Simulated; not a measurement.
Sn: stress against strain

Sn (diamond, Fd-3m, 36.862 Å³/atom at rest) under an equal strain ε in the (111) plane with the normal axis free, as in a coherent film. PBE in a plane-wave DFT program (PAW, default set), 420 eV, 15×15×15 Γ-centred mesh, Fermi-Dirac smearing 0.10 eV; ions are relaxed within the symmetry of each cell. Stress is positive for a compressed cell.

Here s stands for strain and y for stress xx.

| strain (%) | stress xx (GPa) |
|---|---|
| -1.25 | 1.02 |
| -0.83 | 0.67 |
| -0.42 | 0.33 |
| 0.00 | 0.00 |
| 0.42 | -0.32 |
| 0.83 | -0.62 |
| 1.25 | -0.92 |
| 2.50 | ? |

Fit y of the 7 rows that show it with a straight line. Means: s 0, y 0.023. About the means, the sum of products is -3.7687 and the sum of squares of s is 4.8556; the slope is their ratio. Least squares gives y = 0.023 - 0.7762·s. Residuals (row less fit): 0.027, 0.003, -0.019, -0.023, -0.017, 0.001, 0.027; standard error 0.023 (degrees of freedom: 5). The slope gives the biaxial elastic modulus of this plane = 78 ± 1.0 GPa.

### Question
Estimate the missing y (s = 2.50); what did the run itself give?

### Answer
y = 0.023 - 0.7762 × 2.50 = -1.918 GPa. The calculation gives -1.73 GPa, 0.188 GPa above the prediction (6.8 % of the range of y in the table). The row lies outside the fitted rows, so this is an extrapolation. From the scatter of the fitted rows alone, a prediction at this place has a standard error of 0.036 GPa, so the miss is 5.2 times that.

One order more, fitted to all 13 runs of the series, follows each within 0.01, so the miss is the next term of a smooth law. This level leaves no gap over 0.05 eV at strain -1.25, -0.83, -0.42, 0.00, 0.42, 0.83, 1.25, 2.50, where the mesh may be coarse. Sn is here grey tin, stable below 13 °C. Rows are the converged runs of the series near zero and its far end; series whose fitted rows scatter by over a few per cent of the range, as at a crossing or softening among them, aren't shown in this form. Most that stay on the fit to the last digits aren't either.
